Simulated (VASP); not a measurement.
## La2O3: transverse stress against strain

La2O3 (a-type, P-3m1, 16.605 Å³/atom and stress up to 0.18 GPa in the relaxed cell, c along z) under a strain ε along c (axis z), the other axes held. PBE in VASP (plane waves, PAW), 600 eV, 10×10×6 Γ-centred mesh, Gaussian smearing 0.05 eV; ions are relaxed, or left where forces stay under 0.02 eV/Å, within the symmetry of each cell. Stress is positive for a compressed cell.

Here s stands for strain and y for stress xx.

| strain (%) | stress xx (GPa) |
|---|---|
| -1.50 | 1.10 |
| -1.00 | 0.68 |
| -0.50 | 0.28 |
| 0.00 | -0.11 |
| 0.50 | -0.50 |
| 1.00 | -0.87 |
| 1.50 | -1.23 |
| 3.00 | ? |

Fit y of the 7 rows that show it with a straight line. Means: s 0, y -0.093. About the means, the sum of products is -5.4350 and the sum of squares of s is 7.0000; the slope is their ratio. Least squares gives y = -0.093 - 0.7764·s. Residuals (row less fit): 0.028, -0.003, -0.015, -0.017, -0.019, -0.001, 0.028; standard error 0.022 (degrees of freedom: 5). The slope gives the elastic constant C13 = 77.6 ± 0.8 GPa (± standard error of the fit, which holds the terms cut off).

What does the fit predict for y at s = 3.00, and how far is the calculated value from it?

y = -0.093 - 0.7764 × 3.0 = -2.422 GPa. The calculation gives -2.24 GPa, 0.182 GPa above the prediction (5.4 % of the range of y in the table). The row lies outside the fitted rows, so this is an extrapolation. From the scatter of the fitted rows alone, a prediction at this place has a standard error of 0.035 GPa, so the miss is 5.2 times that.

A polynomial of degree 2 through the 12 other runs of the series gives -2.23 there, so most of the miss is curvature that the fit leaves out. Rows are the converged runs of the series near zero and its far end, less any whose ions stayed unrelaxed beside relaxed ones; series whose fitted rows scatter by over a few per cent of the range, as at a crossing or softening among them, aren't shown in this form. Most that stay on the fit to the last digits aren't either.
